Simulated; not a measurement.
# zincblende AlP (F-43m) under uniaxial stress along [110]

Cell and atoms are relaxed with PBEsol to each stress (compression positive); bands and masses by PBEsol with spin-orbit coupling, rigid bands (plane waves, PAW). Strains are changes of length against the unloaded cell.

```xyz
2
Lattice="0.0000 2.7353 2.7353 2.7353 0.0000 2.7353 2.7353 2.7353 0.0000" Properties=species:S:1:pos:R:3 pbc="T T T"
Al     0.0000     0.0000     0.0000
P      4.1030     4.1030     4.1030
```

| stress (GPa) | strain [110] (%) | strain [1−10] (%) | strain [00−1] (%) | gap (eV) | mean mₑ* |
|---|---|---|---|---|---|
| -2.00 | 1.69 | -0.04 | -0.87 | 1.328 | 0.34 |
| -1.00 | 0.82 | -0.02 | -0.42 | 1.384 | 0.34 |
| 0 | 0 | 0 | 0 | 1.433 | 0.33 |
| 1.00 | -0.80 | 0.02 | 0.39 | 1.377 | 0.33 |
| 2.00 | -1.58 | 0.05 | 0.77 | 1.308 | 0.33 |

[110] is the direction of the load. Masses are conductivity masses at 300 K in electron masses, harmonic means over x, y and z.

### Question
From the two loads next to zero, find the Young modulus and the ratio of transverse to axial strain, taking [1−10].

### Answer
Between -1.00 and 1.00 GPa the strain along [110] changes by -1.62 % and that along [1−10] by 0.04 %. The modulus is 2.00/0.0162 = 123 GPa and the ratio of the strains only 0.02 to 0.03, as the small transverse strains are rounded (PBEsol, atoms relaxed).

### Question
How fast does the gap move on either side of zero load?

### Answer
Under tension, (1.384 − 1.433) eV over -1.00 GPa = 49 meV/GPa, or about -6.0 eV per unit strain; under compression, (1.377 − 1.433) eV over 1.00 GPa = -56 meV/GPa, or about 7.0 eV per unit strain. The two slopes part by 105 meV/GPa; gaps are resolved to about 0.01 eV, which allows 20 meV/GPa, so they differ, even in sign: the gap has a turning point near zero load.

Masses are those of dilute carriers in rigid bands with one relaxation time, without polarons. Third decimals of gaps are kept for the arithmetic. Every relaxation keeps the zincblende phase (space group Imm2 under this load), so a transition, a distortion that breaks the symmetry or fracture can't show.
